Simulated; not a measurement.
# RbCl, response to strain

Base system: RbCl in the rock salt structure (space group Fm-3m, No. 225; a = 6.6978 Å). Axes: x, y, z lie along the cube axes.

Strains are applied to the cell and any free atomic positions relax; under biaxial strain the out-of-plane vector relaxes too.

Levels (PAW): PBE (420 eV, scalar-relativistic without spin-orbit coupling); r2SCAN (500 eV, no spin-orbit coupling).

The base cell above is that of PBE; each level relaxes its own structures.

Notes on the quantities. energy relative to the base: free energy F.

```tsv
case	energy relative to the base, PBE	energy relative to the base, r2SCAN
biaxial strain −3.15 %, plane normal [001], relaxed out of plane	+9.6 meV/atom	+12 meV/atom
biaxial strain −2.39 %, plane normal [111], relaxed out of plane	+3.0 meV/atom	+2.8 meV/atom
biaxial strain −2.12 %, plane normal [111], relaxed out of plane	+2.3 meV/atom	+2.2 meV/atom
isotropic strain −5.71 %	+62 meV/atom	+71 meV/atom
isotropic strain −0.84 %	+1.1 meV/atom	+1.3 meV/atom
isotropic strain −0.58 %	+0.5 meV/atom	+0.6 meV/atom
uniaxial strain ε_zz = +0.51 %	+0.1 meV/atom	+0.1 meV/atom
uniaxial strain ε_zz = +2.85 %	+2.6 meV/atom	+3.2 meV/atom
strain tensor (xx, yy, zz, yz, xz, xy) = (−1.95, +0.70, +2.00, +0.28, −0.14, +0.69) %	+2.7 meV/atom	+3.4 meV/atom
strain tensor (xx, yy, zz, yz, xz, xy) = (+0.62, −1.94, +1.08, +1.91, +0.37, −1.00) %	+2.9 meV/atom	+3.3 meV/atom
strain tensor (xx, yy, zz, yz, xz, xy) = (+0.82, +0.14, −3.59, −0.86, +0.41, +0.02) %	+5.8 meV/atom	+7.1 meV/atom
```

The two levels differ by at most about 8.6 meV/atom. They put most cases in the same order, but the biaxial strain of −2.39 % with plane normal [111] costs more than the uniaxial strain of +2.85 % and the first two strain tensors under PBE, and less than these under r2SCAN.

No phonon test of stability was made.
